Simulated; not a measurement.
System: NiAs-type NiAs. Method: PBEsol-D3(BJ) (plane waves, PAW).

Run with plane-wave cutoff 520 eV, 18×18×12 k mesh (along the axes of the cell as run), Fermi–Dirac smearing 0.05 eV, no spin polarisation, scalar-relativistic PAW data made under PBE.

Shape and atoms are relaxed at each volume.

Pressure at four volumes; x = ln(V/13.424 Å³). One pressure is withheld.

```csv
V (Å³/atom),x,P (GPa)
12.887,-0.0408,7.54
13.424,0.0000,0.00
13.693,0.0198,-3.15
13.961,0.0392,?
```

Problem. Pass a parabola P(x) through the three rows shown, estimate the bulk modulus and its pressure derivative near zero pressure, and predict the withheld pressure.

Solution. Slopes between the rows: (0.00 − (7.54))/(0.0000 − (-0.0408)) = -184.80 and (-3.15 − (0.00))/(0.0198 − (0.0000)) = -159.09 GPa. Their difference over the span 0.0606 is c = 25.71/0.0606 = 424.3 GPa, so P(x) = 7.54 + (-184.80)(x − (-0.0408)) + 424.3 (x − (-0.0408))(x − (0.0000)). At the middle row B = −dP/dx = −[-184.80 + 424.3 × 0.0408] = 167.5 GPa, and B′ = dB/dP = 2c/B = 5.1. At x = 0.0392 the parabola gives -5.91 GPa; the run gives -5.94 GPa. The Birch–Murnaghan fit to the energies at all volumes has B0 = 167 GPa and B′ = 4.9.

Note: the bulk modulus comes from volumes at which shape and atoms were relaxed.

The program is an electronic-structure code.
